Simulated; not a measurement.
## SiS2: pressure series

Start from SiS2 (space group Ibam, No. 72; a = 6.3871 Å, b = 11.1260 Å, c = 5.5921 Å; made of chains).

Cell and atoms are relaxed at each pressure.

Level of theory: PBE (PAW; 420 eV plane waves; without spin-orbit coupling), earlier PAW set.

Computed cases, in order: 0 GPa (base); pressure 1.8 GPa; pressure 4.2 GPa; pressure 9 GPa; pressure 18 GPa; pressure 30 GPa; pressure 45 GPa; pressure 60 GPa.

Question: Between which two neighbouring cases does the band gap open or close?

Answer: Between pressure 30 GPa (0.69 eV) and pressure 45 GPa (zero). The whole series: 0 GPa (base): 3.10 eV; pressure 1.8 GPa: 2.66 eV; pressure 4.2 GPa: 2.36 eV; pressure 9 GPa: 2.14 eV; pressure 18 GPa: 1.65 eV; pressure 30 GPa: 0.69 eV; pressure 45 GPa: zero; pressure 60 GPa: zero.

A case with no gap was solved on a k-mesh chosen for an insulator, which is coarse for it. From pressure 1.8 GPa on, the axis ratio c/a lies over 15 % from the base's, so the cell there is far from its starting form. Load acts through the strain it causes; cell and atoms are relaxed under it. Whether these cells are dynamically stable was not tested. No other phases were tried under pressure. All final runs are without spin polarisation. No dispersion term is included, though the crystal is made of layers, chains or molecules, so its spacings can come out too wide. The zero or small gap of SiS2 under pressure 45 GPa can change with the level of theory.
